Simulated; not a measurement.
# MoP under a change: uniaxial strain ε_xx = +3.03 %

Consider MoP (space group P-6m2, No. 187; a = 3.2422 Å, c = 3.1942 Å; relaxed with 0.1 eV smearing). Axes: x lies along a and z along c of the hexagonal cell.

Perturbation: the cell is stretched by 3.03 % along x with no lateral relaxation; the atoms relax in the strained cell.

Method: PBE, without spin-orbit coupling. Settings: 20×20×18 k-points, 0.1 eV Fermi–Dirac smearing.

| quantity | base | changed | shift |
|---|---|---|---|
| volume per atom | 14.54 Å³ | 14.98 Å³ | +0.44 Å³ |
| space group | P-6m2 (No. 187) | Amm2 (No. 38) | – |
| shortest interatomic distance | 2.461 Å | 2.472 Å | +0.011 Å |
| energy relative to the base (free energy F) | 0 meV/atom | +13 meV/atom | +13 meV/atom |
| pressure (mean of the normal stresses, compression positive) | 0.0 GPa | -5.6 GPa | -5.6 GPa |
| band gap | zero | zero | – |
| stress (xx, yy, zz, yz, xz, xy; compression positive) | – | (-9.3, -3.4, -4.3, 0.0, 0.0, 0.0) GPa | – |

Final structure:

```
MoP
1.0
    3.34045     0.00000     0.00000
   -1.67022     2.80783     0.00000
    0.00000     0.00000     3.19418
Mo P
1 1
Cartesian
  0.00000   0.00738   0.00000
  1.67022   0.92857   1.59709
```

Cost of the whole job for the changed cell (relaxation, final SCF and bands): roughly 4 core-minutes.

Stability against distortions was not tested. All final runs are without spin polarisation. An odd electron count without spin: MoP.
